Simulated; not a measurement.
Step 3 of the relaxation of Mo vacancy in Mo2N (I4_1/amd), charge 0: positions (Å) and forces (eV/Å). Calculation: PBE, PAW (plane waves to 420 eV). 4×4×5 shifted k-points, no spin polarisation. The relaxation began from host sites. No random moves were made, so the site's symmetry is held.

```
47
Lattice="8.5078 0.0000 0.0000 0.0000 8.5078 0.0000 0.0000 0.0000 8.0264" Properties=species:S:1:pos:R:3:forces:R:3 pbc="T T T"
Mo     0.0000     0.0000     6.0276    0.0000    0.0000   -0.1555
Mo     0.0000     2.2564     0.0682    0.0000   -0.0808    0.1690
Mo     0.0000     2.0618     3.9304    0.0000   -0.2934    0.3212
Mo     2.0846     0.0000     4.0321    0.3286    0.0000    0.1886
Mo     2.1558     0.0000     7.9656    0.0963    0.0000   -0.0665
Mo     2.1706     2.0906     2.0867    0.0354    0.0811   -0.0377
Mo     2.1208     2.1349     5.9238    0.0370    0.0066    0.0119
N      0.0000     0.0000     3.8967    0.0000    0.0000   -0.3841
N      0.0000     2.1339     6.0082    0.0000   -0.0564   -0.0272
N      2.1028     0.0000     2.0035   -0.0813    0.0000   -0.0521
N      2.1139     2.1213    -0.0055   -0.0708   -0.0246    0.0109
Mo     0.0000     4.2539     1.9495    0.0000    0.0000   -0.1987
Mo     0.0000     4.2539     6.1600    0.0000    0.0000   -0.2451
Mo     0.0000     6.2514     0.0682    0.0000    0.0808    0.1690
Mo     0.0000     6.4460     3.9304    0.0000    0.2934    0.3212
Mo     2.1207     4.2539     4.0984   -0.0108    0.0000   -0.0087
Mo     2.0772     4.2539     7.9526    0.1264    0.0000    0.0134
Mo     2.1706     6.4173     2.0867    0.0354   -0.0811   -0.0377
Mo     2.1208     6.3729     5.9238    0.0370   -0.0066    0.0119
N      0.0000     4.2539     4.0555    0.0000    0.0000    0.0347
N      0.0000     6.3739     6.0082    0.0000    0.0564   -0.0272
N      2.1232     4.2539     2.0113    0.0430    0.0000   -0.0511
N      2.1139     6.3865    -0.0055   -0.0708    0.0246    0.0109
Mo     4.2539     0.0000     1.9585    0.0000    0.0000    0.0652
Mo     4.2539     0.0000     6.1542    0.0000    0.0000    0.0226
Mo     4.2539     2.0936     0.0985    0.0000    0.0077   -0.0560
Mo     4.2539     2.1189     3.9311    0.0000    0.0669   -0.0864
Mo     6.4232     0.0000     4.0321   -0.3286    0.0000    0.1886
Mo     6.3520     0.0000     7.9656   -0.0963    0.0000   -0.0665
Mo     6.3372     2.0906     2.0867   -0.0354    0.0811   -0.0377
Mo     6.3870     2.1349     5.9238   -0.0370    0.0066    0.0119
N      4.2539     0.0000     4.0477    0.0000    0.0000    0.0700
N      4.2539     2.1265     6.0312    0.0000   -0.0036   -0.0683
N      6.4051     0.0000     2.0035    0.0813    0.0000   -0.0521
N      6.3939     2.1213    -0.0055    0.0708   -0.0246    0.0109
Mo     4.2539     4.2539     1.9407    0.0000    0.0000    0.0878
Mo     4.2539     4.2539     6.1473    0.0000    0.0000    0.0994
Mo     4.2539     6.4142     0.0985    0.0000   -0.0077   -0.0560
Mo     4.2539     6.3889     3.9311    0.0000   -0.0669   -0.0864
Mo     6.3872     4.2539     4.0984    0.0108    0.0000   -0.0087
Mo     6.4306     4.2539     7.9526   -0.1264    0.0000    0.0134
Mo     6.3372     6.4173     2.0867   -0.0354   -0.0811   -0.0377
Mo     6.3870     6.3729     5.9238   -0.0370   -0.0066    0.0119
N      4.2539     4.2539     4.0408    0.0000    0.0000    0.1124
N      4.2539     6.3814     6.0312    0.0000    0.0036   -0.0683
N      6.3846     4.2539     2.0113   -0.0430    0.0000   -0.0511
N      6.3939     6.3865    -0.0055    0.0708    0.0246    0.0109
```

The cell's energy here lies 0.13 eV above the relaxed end, reached after 11 steps.
